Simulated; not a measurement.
```xyz
10
Lattice="2.6953 0.0000 0.0000 -1.3477 2.3342 0.0000 0.0000 0.0000 21.9262" Properties=species:S:1:pos:R:3 pbc="T T T"
Ru     0.0000     0.0000    -0.0052
Ru     0.0000     1.5562     2.1430
Ru     0.0000     3.1123     4.3804
Ru     0.0000     0.0000     6.5664
Ru     0.0000     1.5562     8.7705
Ru     0.0000     3.1123    10.9746
Ru     0.0000     0.0000    13.1606
Ru     0.0000     1.5562    15.3980
Ru     0.0000     3.1123    17.5461
Ru     0.0000     1.5562    19.7336
```

Level of theory: PBE (plane waves to 420 eV, PAW). No spin–orbit coupling; the runs are not spin-polarised. Its k-point mesh 27×27×5, Fermi–Dirac width 0.1 eV.

Q: This stack holds a planar fault. Which, and at what energy?

A: 1 × extrinsic fault in 3C of Ru (in a parent form that need not be the stable one), layers hccccccchc; about -390 mJ/m² each.
